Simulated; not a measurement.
A geometry from early in the relaxation of CO on the 1x1 (10-10) surface of wurtzite AlN (cut with top plane Al + N), one in a 2x1 cell, started at the site 'hollow Al'.

Host crystal: wurtzite AlN, with a band gap (PBE, scalar-relativistic without spin-orbit coupling).

```
CELL_PARAMETERS angstrom
      6.26051     0.00000     0.00000
      0.00000     5.01816     0.00000
      0.00000     0.00000    28.50000
ATOMIC_POSITIONS crystal
  Al 0.25000 0.02241 0.35083
  Al 0.75000 0.02241 0.35083
  N  0.25000 0.37314 0.34316
  N  0.75000 0.37314 0.34316
  Al 0.00000 0.48987 0.37024
  Al 0.50000 0.48987 0.37024
  N  0.00000 0.87145 0.37292
  N  0.50000 0.87145 0.37292
  Al 0.00000 0.99850 0.43815
  Al 0.50000 0.99850 0.43815
  N  0.00000 0.37756 0.43675
  N  0.50000 0.37756 0.43675
  Al 0.25000 0.49439 0.46754
  Al 0.75000 0.49439 0.46754
  N  0.25000 0.87668 0.46832
  N  0.75000 0.87668 0.46832
  Al 0.25000 0.99439 0.53246
  Al 0.75000 0.99439 0.53246
  N  0.25000 0.37668 0.53168
  N  0.75000 0.37668 0.53168
  Al 0.00000 0.49850 0.56185
  Al 0.50000 0.49850 0.56185
  N  0.00000 0.87756 0.56325
  N  0.50000 0.87756 0.56325
  Al 0.00000 0.98987 0.62976
  Al 0.50000 0.98987 0.62976
  N  0.00000 0.37145 0.62708
  N  0.50000 0.37145 0.62708
  Al 0.25000 0.52241 0.64917
  Al 0.75000 0.52241 0.64917
  N  0.25000 0.87314 0.65684
  N  0.75000 0.87314 0.65684
  C  0.12500 0.12230 0.70806
  O  0.12500 0.12230 0.74842
```

Set-up: 34 atoms, 8.9 Å thick at the start under the adsorbate (thin: gaps and levels are the slab's own); mesh 3x4x1; 0.01 eV smearing; dipole correction on; one frame; no symmetry held; no spin, no spin-orbit, no U, no dispersion correction.

Q: Which of the free atoms feel forces over three tenths of the largest in PBE, and what are they? Held atoms (counted from 1): 1, 2, 3, 4, 5, 6, 7, 8, 9, 10, 11, 12, 13, 14, 15, 16.

A: 

| atom | Fx (eV/Å) | Fy | Fz |
|---|---|---|---|
| C33 | -0.23 | 2.46 | 0.68 |
| Al29 | -0.45 | -1.20 | 0.61 |
| N27 | -0.33 | 0.54 | -1.22 |
| O34 | 0.35 | -1.15 | 0.58 |
| N31 | 0.59 | -0.99 | -0.29 |
